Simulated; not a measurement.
C with two functionals, biaxial strain +2.93 %, plane normal [001], relaxed out of plane

Base system: C in the diamond structure (space group Fd-3m, No. 227; a = 3.572 Å). Axes: x, y, z lie along the cube axes.

(Cell as relaxed with PBE.)

Levels (PAW, earlier PAW set): PBE (420 eV, no spin-orbit coupling); r2SCAN (500 eV, without spin-orbit coupling).

Each level relaxes its own structure.

```json
[
 {"base": "volume per atom", "PBE": "5.70 Å³", "r2SCAN": "5.64 Å³"},
 {"base": "lattice parameter a", "PBE": "3.572 Å", "r2SCAN": "3.560 Å"},
 {"base": "band gap", "PBE": "4.13 eV", "r2SCAN": "4.36 eV"}
]
```

One thing is altered: biaxial strain +2.93 %, plane normal [001], relaxed out of plane (Cartesian); in-plane vectors clamped, the third vector and the atoms free.

| quantity | PBE | r2SCAN |
|---|---|---|
| valence-band top at Γ (three highest levels, from the VBM) | 0.00, -0.50, -0.50 eV | ? |
| band gap | 3.15 eV | ? |
| volume per atom | 5.99 Å³ | ? |

### Question
What does r2SCAN give?

### Answer

- valence-band top at Γ (three highest levels, from the VBM), r2SCAN: 0.00, -0.52, -0.52 eV
- band gap, r2SCAN: 3.34 eV
- volume per atom, r2SCAN: 5.94 Å³

PBE's band gap lies 0.19 eV below r2SCAN's; PBE's volume per atom lies 0.05 Å³ above r2SCAN's (0.9 %). Neither level is exact; r2SCAN is the comparison here, not a measurement.

No phonon test of stability was made.
